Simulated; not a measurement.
Consider Si in the diamond structure (space group Fd-3m, No. 227; a = 5.4703 Å). Axes: x, y, z lie along the cube axes.

Calculations: PBE (PAW; 420 eV plane waves; no spin-orbit coupling).

Base values:

| Property | Value |
|---|---|
| Valence-band top at Γ | 0.00, 0.00, 0.00 eV |

Modification: biaxial strain −1.50 %, plane normal [001], relaxed out of plane (Cartesian); in-plane vectors clamped, the third vector and the atoms free.

### Question
What happens to the valence-band top at Γ, ratio −ε⊥/ε∥ and in-plane stress?

### Answer
The valence-band top at Γ (three highest levels, from the VBM) becomes 0.00, 0.00, -0.19 eV (base: 0.00, 0.00, 0.00 eV); the ratio −ε⊥/ε∥ is 0.74; the mean in-plane stress (compression positive) is +2.6 GPa.

The levels and masses belong to the bands next to the band gap. No phonon test of stability was made.
